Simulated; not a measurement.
The starting structures come from a database of crystals and need not be the phases stable at ambient conditions.

 Where the default PAW files enter, the runs use the earlier of the program's two default sets.

**Evanescent states of GaS (R-3m, not sure to be the ambient phase, 4 atoms a cell, 21.6 Å³ an atom) along the normal of (110)**

Computed with PBEsol (plane waves, PAW).

The gap is the functional's own, uncorrected, and κ follows it; spin-orbit coupling is left out. Mid-gap values are interpolated between the computed energies.

Energies count from the valence-band top; κ is the least over a 6×4 mesh across the current.

| E (eV) | κ (1/Å) | where |
|---|---|---|
| 0.04 | 0.168 | off Γ |
| 0.12 | 0.170 | off Γ |
| 0.20 | 0.169 | off Γ |
| 0.28 | 0.167 | off Γ |
| 0.36 | [?] | off Γ |
| 0.44 | [?] | off Γ |
| 0.52 | [?] | off Γ |
| 0.60 | [?] | off Γ |
| 0.68 | [?] | off Γ |
| 0.76 | [?] | off Γ |
| 0.84 | [?] | off Γ |
| 0.92 | [?] | off Γ |
| 1.00 | [?] | off Γ |
| 1.08 | 0.108 | off Γ |
| 1.16 | 0.095 | off Γ |
| 1.24 | 0.076 | off Γ |
| 1.32 | 0.050 | off Γ |

Q: What belongs in the gaps?

A: 
- 0.36, κ (1/Å): 0.165
- 0.44, κ (1/Å): 0.162
- 0.52, κ (1/Å): 0.159
- 0.60, κ (1/Å): 0.155
- 0.68, κ (1/Å): 0.150
- 0.76, κ (1/Å): 0.144
- 0.84, κ (1/Å): 0.137
- 0.92, κ (1/Å): 0.129
- 1.00, κ (1/Å): 0.120
